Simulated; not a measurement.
This concerns the reaction energy. Reaction: Mg (hcp) + Na (bcc) + 1/2 F2 (gas) + H2 (gas) → NaMgH2F (Pnma). Negative: the products are lower in energy.

NaMgH2F (Pnma), 20 atoms in the cell, the relaxed perfect crystal repeated, atoms not moved again; this is a structure built by hand that this text hasn't matched to a measured one, k-point mesh 6×4×6 on the run's own vectors.

Mg (hcp, P6₃/mmc), 2 atoms in the cell, k-point mesh 24×24×12 on the run's own vectors. Conventional cell: a = b = 3.195 Å, c = 5.197 Å, α = β = 90.00°, γ = 120.00°.

Na (bcc, Im-3m), 1 atom in the cell, k-point mesh 20×20×20 on the run's own vectors. Conventional cell: a = 4.2081 Å, b = 4.2081 Å, c = 4.2081 Å, α = 90.00°, β = 90.00°, γ = 90.00°.

An isolated F2 molecule (singlet) in a box of 11 × 11 × 13 Å.

An isolated H2 molecule (singlet) in a box of 11 × 11 × 13 Å.

Plane-wave PAW calculations with the program, its default PAW set, cutoff 420 eV, 500 eV for r2SCAN. The structures are at rest with PBE; other levels are single points on them. HSE06 runs on coarser k-point meshes, mended by the PBE difference between the two meshes. Some cells are metallic or hold partly filled levels, where a hybrid on a coarse mesh is less sure. Neutral cells; Fermi-Dirac smearing of at most 0.10 eV in the solids, energies taken to zero width. The lattices are those relaxed with PBE, so at other levels the solids can be strained, which adds to the spread. A dispersion term (D3(BJ), or D4 for r2SCAN) was computed beside these levels and is taken off wherever the name lacks it. Static lattices, no vibrational contributions. No structure search was made; lower ones may exist.

**Question.** What value does r2SCAN give?

**Answer.** -6.74 eV, for Mg (hcp) + Na (bcc) + 1/2 F2 (gas) + H2 (gas) → NaMgH2F (Pnma).

**Question.** How does the value move with the functional?

**Answer.** 
```json
[
 {"Method": "HSE06", "value (eV)": "-6.35", "less r2SCAN": "0.39"}
]
```

The levels shown span 0.39 eV, from r2SCAN (-6.74) to HSE06 (-6.35).
